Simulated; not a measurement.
Amorphous titania (Ti48O96)

A CHGNet melt-quench gave the starting glass, which DFT then relaxed. O atoms were pushed apart under 1.9 Å during the dynamics, to hinder bonds among them. The hot cell started wider than the set density and was brought back towards it in steps. It is the lowest in DFT energy of 4 quenches. It is a model cell: composition and starting density were chosen by hand, and all elements were melted together. No dispersion term was used.

Methods: PBE, scalar-relativistic without spin-orbit coupling; r2SCAN, scalar-relativistic without spin-orbit coupling. Geometry, pressure, stress and energy are those of the PBE run. Its sampling: a 2×2×2 Γ-centred mesh; Fermi-Dirac width 0.02 eV; no spin polarisation. Other functionals are single points at the zone centre (r2SCAN at 500 eV), free to take moments where seeds were set. At PBE the levels at both edges of the gap are localised (band-tail or defect states), and the nearest spread-out levels lie 3.0 eV apart at the zone centre.

- Number of atoms in the cell: 144
- Density (held, not predicted): 3.41 g/cm³
- Volume per atom: 12.96 Å³
- Pressure on a 2×2×2 Γ-centred mesh: 2.08 GPa
- Largest force and stress component on that mesh (the relaxation ran on the zone centre alone): 0.03 eV/Å and 2.1 GPa
- Energy relative to anatase TiO2 (lowest mix at this level among the phases computed, not always the ambient ones): 0.112 eV/atom
- Gap between localised states on a 2×2×2 Γ-centred mesh (PBE): 2.59 eV
- Gap between localised states at the zone centre (PBE): 2.65 eV
- Gap between localised states at the zone centre (r2SCAN): 2.98 eV

Neighbours within Ti-Ti 3.12 Å, Ti-O 2.54 Å, O-O 1.58 Å count as bonded. Two cations that share two anions don't count as bonded, nor two that share one unless they lie closer than Ti-Ti 3.04 Å.

The mean coordination of Ti by anions is 5.15 (4 with 4, 33 with 5, 11 with 6) and the mean coordination of O is 2.57 (45 with 2, 47 with 3, 4 with 4). The mean Ti-O bond is 1.937 Å (spread 0.140 Å, 247 counted) and the bond angle at Ti is mean 105.5°, spread 25.8°.

Its density started from a set value of 3.41 g/cm³. The simulated quench (nominally 240 K/ps over its main leg) is rapid and tends to freeze in more defects than a deposited or slowly cooled glass has. Values belong to this one cell and scatter from quench to quench. The volume was held where the preparation left it and the shape relaxed, at a PBE pressure of 2.1 GPa. Stress components on the final sampling reach 2.1 GPa.
